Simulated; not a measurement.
System: L1₂ (Cu3Au-type) Cu₃Au. Method: r²SCAN+rVV10 (plane waves, PAW).

Settings: plane-wave cutoff 500 eV, 14×14×14 k mesh, Fermi–Dirac smearing 0.1 eV, no spin polarisation, scalar-relativistic PAW data made under PBE.

Computed at the level's own relaxed cell.

Estimate the volume per atom and lattice constant a that the calculation returns.


- volume per atom: 12.84 Å³/atom
- lattice constant a: 3.717 Å

Measured, for comparison: equilibrium volume per atom 13.18 Å³/atom, lattice constant a 3.75 Å (temperature not stated, not corrected to a static lattice; as tabulated in Nepal et al. (2019), arXiv:1905.09348). Computed (rounded) less measured: equilibrium volume per atom -2.6 %, lattice constant a -0.9 %. A static lattice is as a rule a little smaller and stiffer than an uncorrected measurement, which narrows the difference in the lattice constant a and would widen misses of the other sign.

Spin–orbit coupling is not included; it can shift volumes and moduli of such heavy elements.

Static lattice: no zero-point or thermal effects.

The result took roughly 100 core-seconds.
